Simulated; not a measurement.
Band offsets of ZnSe less ZnS at a (001) junction, both in the zinc blende type on the lattice of ZnSe strained by +3 %, plain interfaces, from a 6/6 superlattice relaxed at PBE. Every level ran on that geometry; hybrids on coarser meshes.

Values marked by level come from PBE (plane waves to 420 eV, PAW); r2SCAN (plane waves to 500 eV, PAW); HSE06 (plane waves to 420 eV, PAW); HSE06 with spin-orbit coupling (plane waves to 420 eV, PAW). Geometries and values that name no level are of the first. Values not marked SOC have no spin–orbit coupling; PBE gaps are too small against experiment. Its k-point mesh 6×6×1, Fermi–Dirac width 0.01 eV. HSE06 ran on meshes of its own (5×5×4, 4×4×1, 4×4×3); its edges and gaps are taken over the mesh and over extra points off it, mostly where PBE has its edges.

```
level                     valence offset (eV)  conduction offset (eV)  alignment
------------------------  -------------------  ----------------------  ---------
PBE                                     +0.24                   -0.24     type I
r2SCAN                                  +0.24                   -0.22     type I
HSE06 edges, PBE line-up                    ?                       ?          ?
HSE06                                       ?                       ?          –
HSE06+SOC                                   ?                       ?          ?
```

Question: Fill in the missing entries.

Answer: 
- HSE06 edges, PBE line-up, valence offset (eV): +0.32
- HSE06 edges, PBE line-up, conduction offset (eV): -0.25
- HSE06 edges, PBE line-up, alignment: type I
- HSE06, valence offset (eV): +0.34
- HSE06, conduction offset (eV): -0.23
- HSE06+SOC, valence offset (eV): +0.43
- HSE06+SOC, conduction offset (eV): -0.22
- HSE06+SOC, alignment: type I

Against the last row, PBE's valence offset differs by -0.19 eV and its conduction offset by -0.02 eV (PBE less that row).
